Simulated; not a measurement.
Starting structure for a constructed model of the (0001) surface of hcp Hf, a pseudomorphic layer of Mn in the host's stacking (bottom of the slab: a bare face, its two planes held).

```yaml
crystal:
  lattice:
    - [3.20485, 0.00000, 0.00000]
    - [-1.60243, 2.77549, 0.00000]
    - [0.00000, 0.00000, 31.50000]
  atoms:
    - { symbol: Hf, position: [0.66667, 0.33333, 0.25632] }
    - { symbol: Hf, position: [0.33333, 0.66667, 0.33675] }
    - { symbol: Hf, position: [0.66667, 0.33333, 0.41718] }
    - { symbol: Hf, position: [0.33333, 0.66667, 0.49761] }
    - { symbol: Hf, position: [0.66667, 0.33333, 0.57805] }
    - { symbol: Hf, position: [0.33333, 0.66667, 0.65848] }
    - { symbol: Mn, position: [0.66667, 0.33333, 0.74368] }
```

All values below come from PBE (plane waves to 420 eV, PAW).

Model: 7-atom slab, 15.4 Å thick at the start, 13x13x1 mesh, Fermi-Dirac 0.1 eV, dipole correction, 2 atoms held, the rest relaxed; start symmetry kept, larger cells not searched; spin-polarised, no spin-orbit, no U. Held atoms (counted from 1): 1, 2.

Which atoms move most when this structure relaxes, how far, and what energy is gained?

the energy falls by 0.38 eV. The run ends with a moment of 3.7 μB a cell. It is one candidate, not shown to be the stable structure of the face. Moves over a fifth of the largest (Å, atoms counted from 1):

| atom | Δx | Δy | Δz |
|---|---|---|---|
| Mn7 | 0.00 | 0.00 | -0.50 |

Path of the relaxation:

```tsv
step	E − E_final (eV)	largest force component (eV/Å)
1	0.379	0.974
2	0.119	0.751
3	0.016	0.351
4	0.001	0.057
5	0.000	0.005
```
